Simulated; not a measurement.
Take BeS in the zinc blende structure (space group F-43m, No. 216; a = 4.838 Å) as the base. Axes: x, y, z lie along the cube axes.

The values are results of PBEsol, no SOC, not measurements.

Before the change:

* **Valence-band top at Γ**: 0.00, 0.00, 0.00 eV
* **Band gap**: 2.91 eV

Perturbation: compressive biaxial strain of 0.41 % in the plane normal to [001], as in epitaxy on a mismatched substrate; the out-of-plane cell vector and the atoms relax.

Task: How does this affect the in-plane stress?

Result: The mean in-plane stress (compression positive) amounts to +0.7 GPa.

Task: How does this affect the valence-band top at Γ?

Result: The valence-band top at Γ (three highest levels, from the VBM) goes from 0.00, 0.00, 0.00 eV to 0.00, 0.00, -0.04 eV.

Task: How does this affect the band gap?

Result: The band gap shrinks by 0.044 eV to 2.86 eV.

No phonon test of stability was made.
